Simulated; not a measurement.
Functionals compared on N on the 1x1 (001) surface of tetragonal MoSi2 (cut with top plane Si), one in a 2x2 cell, started at the site 'bridge Si-Si (span 3.2 Å)', in the program (plane waves, PAW). The structure was relaxed with PBE; the other rows are single points on it, each with its references at the same level. Cutoff 420 eV (500 eV for r2SCAN).

Host crystal: tetragonal MoSi2, a metal or without a clear band gap (PBE).

Slab: 25 atoms, 6.3 Å thick at the start under the adsorbate (thin: gaps and levels are the slab's own); k 5x5x1, smearing 0.1 eV, dipole-corrected; 12 atoms held, the rest relaxed; symmetry of the start imposed; no spin, no spin-orbit, no U, no dispersion correction. At the end it is bonded to 2 Mo + 2 Si. In PBE it is, or lies within 0.03 eV of, the lowest of the starts that converged. These notes are the PBE run's. Adsorption energies are against ½ N2(g). A negative adsorption energy means that the adsorbate is more stable on the surface than in its reference.

```json
[
 {"functional": "PBE", "adsorption energy (eV)": "-0.60", "work function of the top face (eV)": "4.35", "change of the work function (eV)": "-0.09", "rough cost of the single point": "–"},
 {"functional": "RPBE", "adsorption energy (eV)": "-0.34", "work function of the top face (eV)": "4.28", "change of the work function (eV)": "-0.10", "rough cost of the single point": "around 80 core-seconds (rough)"},
 {"functional": "r2SCAN", "adsorption energy (eV)": "…", "work function of the top face (eV)": "…", "change of the work function (eV)": "…", "rough cost of the single point": "very roughly 2.2 core-minutes"}
]
```

Task: Some entries are withheld; supply them.

Result: 
- r2SCAN, adsorption energy (eV): -0.67
- r2SCAN, work function of the top face (eV): 4.42
- r2SCAN, change of the work function (eV): -0.14

The program is a code for electronic structure.
